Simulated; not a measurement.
Consider ScCuO2 (space group P6_3/mmc, No. 194; a = 3.203 Å, c = 11.284 Å). Axes: x lies along a and z along c of the hexagonal cell.

Modification: the cell is compressed by 0.83 % along y with no lateral relaxation; the atoms relax in the strained cell.

Levels (PAW): PBEsol (420 eV, no SOC); r2SCAN (500 eV, spin-orbit coupling left out); HSE06 (420 eV, scalar-relativistic without spin-orbit coupling).

At the geometry relaxed with PBEsol, these levels gave the following band gaps, in shuffled order: (a) 2.30 eV, (b) 3.65 eV, (c) 2.55 eV.

### Question
Match each gap to its level.

### Answer
(a) PBEsol; (b) HSE06; (c) r2SCAN.

Single points use the geometry relaxed with PBEsol. HSE06 gaps are upper bounds (no full band path). Stability against distortions was not tested. No Hubbard U is applied. The final runs are not spin-polarised.
